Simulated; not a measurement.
A self-consistent single point of CuZn (P1, 2 atoms in the cell) with the unnamed code.

Method: PBE, PAW files (plane waves; the unnamed code).

The change in words: atoms moved at random. Reference geometry:
```
CELL_PARAMETERS angstrom
      2.99277     0.00000     0.00000
      0.00000     2.99277     0.00000
      0.00000     0.00000     2.99277
ATOMIC_POSITIONS crystal
  Zn 0.50000 0.50000 0.50000
  Cu 0.00000 0.00000 0.00000
```

Reference input (self-consistent single point, DFT, PBE, plane waves, PAW files): kpoints.mp_grid.grid = 7 7 7; hamiltonian.xc = pbe; hamiltonian.pseudopotentials = {kind: paw} (the program's default PAW files); scf.occupations.method = gaussian; scf.occupations.width = 0.02 Ry. This run's input differs from it in these lines:

Unnamed-code input:
```diff
@@ -7,4 +7,4 @@
   atoms:
-    - { symbol: Zn, position: [0.500000, 0.500000, 0.500000] }
-    - { symbol: Cu, position: [0.000000, 0.000000, 0.000000] }
+    - { symbol: Zn, position: [0.509048, 0.497021, 0.498266] }
+    - { symbol: Cu, position: [-0.009048, 0.002979, 0.001734] }
 kpoints:
```

The program printed (abridged):

```
SCF iter   1: F=—  HF=-9946.256955 eV  |F-HF|=—  |Δ(HF+E_count)|=         —  Δρ=2.80e-1  dr2=1.42e1  ethr=3.10e-3  ⟨swp⟩=5.0  Hψ=15978  notcnv=0
all-band conjugate gradients solve this SCF's bands
preconditioner: auto → none
SCF iter   2: F=—  HF=-9945.041265 eV  |F-HF|=—  |Δ(HF+E_count)|=    1.22e0  Δρ=1.51e-1  dr2=4.57e0  ethr=3.10e-3  ⟨swp⟩=2.0  Hψ=6413  notcnv=0  defer=22
   [... lines left out ...]
SCF iter   7: F=—  HF=-9944.406947 eV  |F-HF|=—  |Δ(HF+E_count)|=   1.60e-4  Δρ=7.79e-4  dr2=1.17e-4  ethr=3.52e-6  ⟨swp⟩=1.1  Hψ=3432  notcnv=0  defer=22
SCF iter   8: F=—  HF=-9944.406928 eV  |F-HF|=—  |Δ(HF+E_count)|=   1.90e-5  Δρ=3.88e-5  dr2=3.09e-7  ethr=3.76e-7  ⟨swp⟩=2.0  Hψ=3873  notcnv=0  defer=22
SCF iter   9: F=—  HF=-9944.406927 eV  |F-HF|=—  |Δ(HF+E_count)|=   1.34e-6  Δρ=5.55e-6  dr2=5.81e-9  ethr=3.23e-10  ⟨swp⟩=6.2  Hψ=15173  notcnv=0
SCF iter  10: F=-9944.406927 eV  HF=-9944.406927 eV  |F-HF|=2.33e-10  |Δ(HF+E_count)|=  3.71e-10  Δρ=1.57e-6  dr2=4.64e-10  ethr=1.87e-11  ⟨swp⟩=2.0  Hψ=9042  notcnv=0
SCF 1 converged in 10 iterations: F = -9944.406927 eV  dr2 = 4.64e-10
Free energy (F): -9944.406927 eV
Internal energy: -9944.391735 eV  (E = F + TS)
E sigma→0 (E₀):  -9944.399331 eV
Entropy (-TS):   -0.015192 eV (-7.596 meV/atom)
Fermi energy:    13.554330 eV
--- Forces (eV/Å), atoms counted from 1 ---
  atom   1  Zn    -0.20449914     0.06817311     0.03972180
  atom   2  Cu     0.20449834    -0.06817298    -0.03972174
--- Stress (GPa, compression-positive) ---
       -3.237615      -0.090051      -0.052466
       -0.090051      -3.117116       0.017477
       -0.052466       0.017477      -3.107293
  P = ⅓ Tr σ = -3.1540 GPa (-31.540 kbar)
  The stress holds the Pulay correction. Without it, at fixed plane waves, as pw.x and ABINIT print it: P = -3.2949 GPa
```

The run converged in 10 iterations. Against the reference run the free energy rises by 3.2 meV/atom, the pressure goes from -3.31 to -3.15 GPa and the largest force goes from 0.000 to 0.219 eV/Å.

The starting cell has typed, rounded lattice constants, without a prior relaxation at this level. Its lattice was rescaled by a random factor within 2.5 % of one. For this run, on top of that: atoms moved at random. Spin polarisation is off. With a pressure of about -3 GPa the cell is away from its equilibrium volume at this level. The unnamed code's pressure includes its estimate of the finite-basis (Pulay) stress.
